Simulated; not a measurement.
Take TeO₂ (space group P4_12_12, No. 92; a = 4.8366 Å, c = 7.4692 Å) as the base.

Method: Kohn–Sham DFT with the PBEsol functional, run with PAW and 420 eV plane waves, no spin-orbit coupling.

One change was made to it. Results:

| quantity | base | after |
|---|---|---|
| shortest interatomic distance | 1.911 Å | 1.920 Å |
| c/a ratio | 1.544 | 1.559 |

Q: Name the change that was made.
A. pressure 0.7 GPa
B. pressure 3 GPa
C. pressure −1 GPa
D. pressure 0.3 GPa

A: B, pressure 3 GPa. For comparison, the c/a ratio in the other runs: pressure −1 GPa gives 1.538; pressure 0.7 GPa gives 1.548; pressure 0.3 GPa gives 1.546.

Load acts through the strain it causes; cell and atoms are relaxed under it. Stability against distortions was not tested.
